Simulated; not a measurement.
Given:

```
Ca3NP
1.0
    4.66240     0.00000     0.00000
    0.00000     4.66240     0.00000
    0.00000     0.00000     4.66240
Ca P N
3 1 1
Direct
  0.50000   0.00000   0.50000
  0.00000   0.50000   0.50000
  0.50000   0.50000   0.00000
  0.00000   0.00000   0.00000
  0.50000   0.50000   0.50000
```

Computed with r2SCAN, rigid bands (plane waves, PAW, scalar-relativistic). Condition of this run: functional r2SCAN on the same cell. Cell: cell and atoms relaxed with PBEsol.

Question: Predict the electron conductivity mass (n e² τ/σ) at 300 K, by direction if it differs.

Answer: 0.39 mₑ.

Question: What conductivity effective mass do dilute holes have at 300 K?

Answer: 0.44 mₑ.

Question: And the band gap?

Answer: 1.10 eV at this level; semilocal functionals usually fall short of the measured gap.

Rigid bands, one relaxation time for all states, no polarons. Spin-orbit coupling is left out; where it splits the top of the valence band it changes the hole mass and lowers the gap by about a third of the splitting. Geometry: cell and atoms relaxed with PBEsol.

Formula and space group known from diffraction (Crystallography Open Database), not checked to be the room-temperature form: Ca3PN (Pm-3m).
